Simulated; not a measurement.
```xyz
24
Lattice="17.0000 0.0000 0.0000 0.0000 18.0000 0.0000 0.0000 0.0000 5.1607" Properties=species:S:1:pos:R:3 pbc="T T T"
Al     6.8820     8.0659     0.0075
N      6.9995     8.1337     1.9271
Al     6.8820     9.9341     2.5879
N      6.9995     9.8663     4.5074
Al     8.5000     7.1317     2.5879
N      8.5000     7.2674     4.5074
Al     8.5000    10.8683     0.0075
N      8.5000    10.7326     1.9271
Al    10.1180     8.0659     0.0075
N     10.0005     8.1337     1.9271
Al    10.1180     9.9341     2.5879
N     10.0005     9.8663     4.5074
H      5.5622     7.3039     4.6772
H      6.1555     7.6464     2.2624
H      5.5622    10.6961     2.0968
H      6.1555    10.3536     4.8428
H      8.5000     5.6078     2.0968
H      8.5000     6.2928     4.8428
H      8.5000    12.3922     4.6771
H      8.5000    11.7072     2.2624
H     11.4378     7.3039     4.6772
H     10.8445     7.6464     2.2624
H     11.4378    10.6961     2.0968
H     10.8445    10.3536     4.8428
```

All values below come from PBE (plane waves to 420 eV, PAW). Mesh 1×1×6. No spin polarisation. Isolated but for its images some 11 Å away. An idealised model, cut from the bulk lattice. Symmetry and one short period hold its shape; lower forms weren't sought.

Q: Tabulate the two highest filled and two lowest empty levels along the axis, from the valence top.

A: 
```csv
k (2π/c),v2 (eV),v1 (eV),c1 (eV),c2 (eV)
0.000,0.00,0.00,–,–
0.042,0.00,0.00,–,–
0.083,-0.01,-0.01,–,–
0.125,-0.03,-0.03,–,–
0.167,-0.04,-0.04,–,–
0.208,-0.07,-0.06,–,–
0.250,-0.09,-0.09,5.82,–
0.292,-0.12,-0.12,5.77,–
0.333,-0.14,-0.14,5.75,5.77
0.375,-0.17,-0.17,5.69,5.69
0.417,-0.20,-0.20,5.64,5.65
0.458,-0.23,-0.23,5.64,5.64
0.500,-0.25,-0.25,5.66,5.66
```
A dash stands for levels within 1 eV of the vacuum level or above it.
